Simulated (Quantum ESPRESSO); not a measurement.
**Several settings converged on Ag2S (Fm-3m, 3 atoms in the cell)**

```yaml
crystal:
  lattice:
    - [0.00000, 3.10837, 3.10837]
    - [3.10837, 0.00000, 3.10837]
    - [3.10837, 3.10837, 0.00000]
  atoms:
    - { symbol: Ag, position: [0.75000, 0.75000, 0.75000] }
    - { symbol: Ag, position: [0.25000, 0.25000, 0.25000] }
    - { symbol: S, position: [0.00000, 0.00000, 0.00000] }
```

Base method: LDA (PZ), GBRV 1.5 ultrasoft (LDA) pseudopotentials (plane waves; Quantum ESPRESSO 7.5).

Base settings: ecutwfc = 40 Ry; ecutrho = 320 Ry; occupations = smearing; smearing = fermi-dirac; degauss = 0.0073499 Ry; potentials = {Ag: ag_lda_v1.4.uspp.F.UPF, S: s_lda_v1.4.uspp.F.UPF}; K_POINTS = automatic 4 4 4 0 0 0; conv_thr = 1e-10 Ry.

**Zone-centre phonons against the cutoff**

In this ladder: ph.x.tr2_ph = 1e-14; ph.x.fildyn = dyn.G; dynmat.x.fildyn = dyn.G; dynmat.x.asr = simple. Moved along: ecutrho.

The mesh stays at the base's, so the ladder's end is converged at best in this setting alone.

This cell has two optical triplets of different symmetry. The tables list the one smaller in size; the other is imaginary (below zero) in every row of both ladders, so the ordered cubic cell is dynamically unstable in these runs.

Frequencies are those of the unrelaxed cell, without the LO-TO term of polar crystals.

Only quantities that move along the ladder and can be compared are tabulated.

| ecutwfc | highest zone-centre frequency (cm⁻¹) | optical frequency smallest in size (cm⁻¹) |
|---|---|---|
| 20 Ry | 0.0 | -33.0 |
| 28 Ry | 58.9 | 58.9 |
| 40 Ry | 53.4 | 53.4 |
| 60 Ry | 50.1 | 50.1 |

State of the optical frequency smallest in size at the end of the ladder: still drifting one way, by 8.8 cm⁻¹ over the last two steps, so the last step is no safe reference.

State of the highest zone-centre frequency at the end of the ladder: still drifting one way, by 8.8 cm⁻¹ over the last two steps, so the last step is no safe reference.

**Zone-centre phonons against the mesh**

In this ladder: ph.x.tr2_ph = 1e-14; ph.x.fildyn = dyn.G; dynmat.x.fildyn = dyn.G; dynmat.x.asr = simple.

Frequencies are those of the unrelaxed cell, without the LO-TO term of polar crystals.

Only quantities that move along the ladder and can be compared are tabulated.

```csv
K_POINTS,highest zone-centre frequency (cm⁻¹),optical frequency smallest in size (cm⁻¹)
automatic 3 3 3 0 0 0,48.8,48.8
automatic 5 5 5 0 0 0,52.8,52.8
automatic 7 7 7 0 0 0,53.9,53.9
automatic 9 9 9 0 0 0,56.0,56.0
```

State of the highest zone-centre frequency at the end of the ladder: still drifting one way, by 3.2 cm⁻¹ over the last two steps, so the last step is no safe reference.

State of the optical frequency smallest in size at the end of the ladder: still drifting one way, by 3.2 cm⁻¹ over the last two steps, so the last step is no safe reference.

On the base run: the starting cell comes from a database of computed structures (which also holds hypothetical and non-ambient phases and stackings), without a prior relaxation at this level. Its lattice was rescaled by up to half a per cent. In the base run, with a pressure of about -8 GPa the cell is away from its equilibrium volume at this level. The run gives no clean gap (levels at the Fermi energy touch, overlap or are partly filled at this smearing), which alone does not show that the compound is a metal. Without a gap this mesh is coarse (it stands for a supercell whose shortest vector is 18 Å).
